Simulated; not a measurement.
We consider WO3 (P2₁/c, No. 14, 32 atoms in the cell; start mp-619461), described by r²SCAN (plane waves, PAW).

Settings: plane-wave cutoff 560 eV, 6×6×6 k mesh, Fermi–Dirac smearing 0.01 eV, no spin polarisation, scalar-relativistic PAW data made under PBE.

Cell (relaxed at this level):

```
CELL_PARAMETERS angstrom
      7.56373     0.00000    -0.05394
      0.00000     7.35315     0.00000
     -0.07844     0.00000     7.76180
ATOMIC_POSITIONS crystal
  W  0.47252 0.25005 0.21827
  W  0.52748 0.74995 0.78173
  W  0.52748 0.75005 0.28173
  W  0.47252 0.24995 0.71827
  W  0.97464 0.24397 0.28237
  W  0.02536 0.75603 0.71763
  W  0.02536 0.74397 0.21763
  W  0.97464 0.25603 0.78237
  O  0.98909 0.21568 0.00516
  O  0.01091 0.78432 0.99484
  O  0.01091 0.71568 0.49484
  O  0.98909 0.28432 0.50516
  O  0.48814 0.21792 0.49478
  O  0.51186 0.78208 0.50522
  O  0.51186 0.71792 0.00522
  O  0.48814 0.28208 0.99478
  O  0.03331 0.99988 0.28333
  O  0.96669 0.00012 0.71667
  O  0.96669 0.49988 0.21667
  O  0.03331 0.50012 0.78333
  O  0.53405 0.49806 0.28084
  O  0.46595 0.50194 0.71916
  O  0.46595 0.99806 0.21916
  O  0.53405 0.00194 0.78084
  O  0.25878 0.71627 0.24636
  O  0.74122 0.28373 0.75364
  O  0.74122 0.21627 0.25364
  O  0.25878 0.78373 0.74636
  O  0.75910 0.78573 0.25335
  O  0.24090 0.21427 0.74665
  O  0.24090 0.28573 0.24665
  O  0.75910 0.71427 0.75335
```

Question: Predict the band gap.

Answer: 
- band gap = 2.08 eV (on the SCF k mesh)

Note: the relaxation could not lower the start's symmetry, so the cell can be a saddle point above a distorted one.

Spin–orbit coupling is not included.

The computed numbers hold no vibrational or temperature effects.

A start named mp-… is a Materials Project structure, which need not be a measured phase.
